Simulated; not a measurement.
The parent structure is MgB2 (space group P6/mmm, No. 191; a = 3.075 Å, c = 3.525 Å; relaxed with 0.1 eV smearing). Axes: x lies along a and z along c of the hexagonal cell.

All numbers come from DFT with PBE, PAW potentials and a 420 eV plane-wave cutoff, spin-orbit coupling left out.

Strains are applied to the cell and any free atomic positions relax; under biaxial strain the out-of-plane vector relaxes too.

One change was made to it. Results:

| quantity | base | after |
|---|---|---|
| shortest interatomic distance | 1.776 Å | 1.783 Å |
| pressure (mean of the normal stresses, compression positive) | 0.0 GPa | -1.3 GPa |

Which of these changes matches the shifts?
(A) uniaxial strain ε_xx = −1.09 %
(B) biaxial strain +4.22 %, plane normal [001], relaxed out of plane
(C) biaxial strain +4.84 %, plane normal [001], relaxed out of plane
(D) biaxial strain +0.42 %, plane normal [001], relaxed out of plane

D, biaxial strain +0.42 %, plane normal [001], relaxed out of plane. For comparison, the pressure in the other runs: biaxial strain +4.22 %, plane normal [001], relaxed out of plane gives -11.1 GPa; uniaxial strain ε_xx = −1.09 % gives 1.9 GPa; biaxial strain +4.84 %, plane normal [001], relaxed out of plane gives -12.5 GPa.

No phonon test of stability was made. The final runs are not spin-polarised.
